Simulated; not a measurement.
Si (diamond structure), Σ27 (115) [1-10] symmetric tilt. One B atom replaces one Si atom in a bicrystal of 88 atoms (one solute to 78 Å² of one boundary, a high coverage); atoms relaxed, cell held. Energies count from the site farthest from both boundaries, which lies only 5.5 Å away; negative means that the solute is drawn to the site. The cell is neutral, and spin is allowed where the electrons are odd. k-points: Γ-centred 1×6×1 mesh; occupations: Fermi-Dirac, 0.050 eV; spin-polarised, moments started parallel. Spin-orbit coupling is left out.

Sites tried, by distance from the nearest boundary plane (Å): 0.63, 0.63, 1.08, 2.08.

Problem. Does B segregate by the program with PBE, and with what energy at each site?

Solution. 0.63 Å: -1.02 eV; 0.63 Å: -1.02 eV; 1.08 Å: -0.47 eV; 2.08 Å: -0.43 eV. The most favoured site tried binds it by 1.02 eV.
